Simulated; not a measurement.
Reference: ReC (P-6m2), PBEsol, rigid bands (plane waves, PAW, scalar-relativistic); axes and stresses refer to this cell.

```yaml
crystal:
  lattice:
    - [2.85737, 0.00000, 0.00000]
    - [-1.42868, 2.47455, 0.00000]
    - [0.00000, 0.00000, 2.79225]
  atoms:
    - { symbol: Re, position: [0.00000, 0.00000, 0.00000] }
    - { symbol: C, position: [0.33333, 0.66667, 0.50000] }
```

The root-mean-square Fermi velocity is 7.3 ×10⁵ m/s. The density of states at the Fermi level per atom comes out as 0.39 states/eV. The drude plasma energy is 7.4 eV.

Q: Change: spin-orbit coupling switched on. What happens to root-mean-square Fermi velocity, density of states at the Fermi level per atom, Drude plasma energy?

A: root-mean-square Fermi velocity moves little, to 7.2 ×10⁵ m/s; density of states at the Fermi level per atom moves little, to 0.38 states/eV; Drude plasma energy moves little, to 7.2 eV.

Metals at this level; values at 300 K, both spins, means over directions. As a rough test of the mesh, the resistivity times the mean free path from every second k point differs by up to 3 %. Spin-orbit coupling is left out unless a row names it. 

Computed structure with no diffraction record at hand here (it may be known, metastable or hypothetical): ReC (P-6m2).
